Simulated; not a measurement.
## What biaxial strain −1.00 %, plane normal [001], relaxed out of plane does to SrO

Start from SrO in the rock salt structure (space group Fm-3m, No. 225; a = 5.195 Å). Axes: x, y, z lie along the cube axes.

Perturbation: compressive biaxial strain of 1.00 % in the plane normal to [001], as in epitaxy on a mismatched substrate; the out-of-plane cell vector and the atoms relax.

Level of theory: Kohn–Sham DFT with the PBE functional, run with PAW and 420 eV plane waves, without spin-orbit coupling. Settings: 11×11×11 k-points, 0.05 eV Fermi–Dirac smearing.

```json
[
 {"quantity": "space group", "base": "Fm-3m (No. 225)", "changed": "I4/mmm (No. 139)", "shift": "–"},
 {"quantity": "shortest interatomic distance", "base": "2.597 Å", "changed": "2.571 Å", "shift": "-0.026 Å"},
 {"quantity": "energy relative to the base (free energy F)", "base": "0 meV/atom", "changed": "+2.1 meV/atom", "shift": "+2.1 meV/atom"},
 {"quantity": "pressure (mean of the normal stresses, compression positive)", "base": "0.00 GPa", "changed": "1.29 GPa", "shift": "+1.282 GPa"},
 {"quantity": "band gap", "base": "3.33 eV", "changed": "3.29 eV", "shift": "-0.04 eV"},
 {"quantity": "gap character", "base": "–", "changed": "indirect, Γ → X", "shift": "–"},
 {"quantity": "smallest direct gap", "base": "3.42 eV", "changed": "3.37 eV", "shift": "-0.05 eV"},
 {"quantity": "electron mass", "base": "1.2 mₑ along k, 0.41 mₑ across (at X)", "changed": "1.2 mₑ along k, 0.40 mₑ across (at X)", "shift": "–"},
 {"quantity": "valence-band top at Γ (three highest levels, from the VBM)", "base": "0.00, 0.00, 0.00 eV", "changed": "0.00, 0.00, -0.05 eV", "shift": "–"},
 {"quantity": "valley order (the lowest conduction-band minima on the path, energy above the VBM, named in the base's zone)", "base": "X along ⟨100⟩ 3.33 eV; Γ 3.79 eV", "changed": "X along [100] 3.29 eV; X along [001] 3.34 eV; Γ 3.87 eV", "shift": "–"},
 {"quantity": "out-of-plane strain", "base": "–", "changed": "+0.60 %", "shift": "–"},
 {"quantity": "ratio −ε⊥/ε∥", "base": "–", "changed": "0.60", "shift": "–"},
 {"quantity": "mean in-plane stress (compression positive)", "base": "–", "changed": "+1.9 GPa", "shift": "–"}
]
```

Cost of the whole job for the changed cell (relaxation, final SCF and bands): about 26 core-seconds (a rough figure).

Masses are band curvatures over ±0.01 Å⁻¹ around the edge. Along k means along the line from Γ to the band edge. No phonon test of stability was made. k-point labels follow each cell's own Brillouin zone.
